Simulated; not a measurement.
A computed series for Cu: alloy series

The parent structure is Cu in the fcc (Cu type) structure (space group Fm-3m, No. 225).

```yaml
crystal:
  lattice:
    - [0.00000, 1.81485, 1.81485]
    - [1.81485, 0.00000, 1.81485]
    - [1.81485, 1.81485, 0.00000]
  atoms:
    - { symbol: Cu, position: [0.00000, 0.00000, 0.00000] }
```

The other end (x = 1) is Au in the fcc (Cu type) structure (space group Fm-3m, No. 225): 17.96 Å³/atom, gap zero.

Au replaces a fraction x of Cu; each row is one arrangement (x, atoms in the cell, starting space group or random), fully relaxed.

The values are results of PBE, no spin-orbit coupling, not measurements.

Candidates:
(a) x(Au) = 0.5, 4 atoms, I4_1/amd
(b) x(Au) = 0.25, 4 atoms, C2/m
(c) x(Au) = 0.667, 3 atoms, P-3m1

Base values:

- Shortest interatomic distance: 2.567 Å

Task: Order them by shortest interatomic distance, lowest first.

Result: (b) x(Au) = 0.25, 4 atoms, C2/m (2.578 Å), (c) x(Au) = 0.667, 3 atoms, P-3m1 (2.693 Å), (a) x(Au) = 0.5, 4 atoms, I4_1/amd (2.724 Å)

Each cell is one ordered arrangement of few atoms, which overstates ordering effects compared with a random alloy. Stability against distortions was not tested. All final runs are without spin polarisation.
